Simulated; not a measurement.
A computed series for Na2S: response to strain

Take Na2S in the anti-fluorite structure (space group Fm-3m, No. 225; a = 6.5679 Å) as the base. Axes: x, y, z lie along the cube axes.

Strains are applied to the cell and any free atomic positions relax; under biaxial strain the out-of-plane vector relaxes too.

Level of theory: plane-wave PAW DFT at the PBE level (unnamed code 420 eV), spin-orbit coupling left out.

Candidates:
(a) biaxial strain +0.42 %, plane normal [111], relaxed out of plane
(b) biaxial strain −1.67 %, plane normal [111], relaxed out of plane
(c) biaxial strain −2.50 %, plane normal [111], relaxed out of plane

Question: Order them by out-of-plane strain, lowest first.

Answer: (a) biaxial strain +0.42 %, plane normal [111], relaxed out of plane (-0.26 %), (b) biaxial strain −1.67 %, plane normal [111], relaxed out of plane (+1.11 %), (c) biaxial strain −2.50 %, plane normal [111], relaxed out of plane (+1.68 %)

Stability against distortions was not tested.
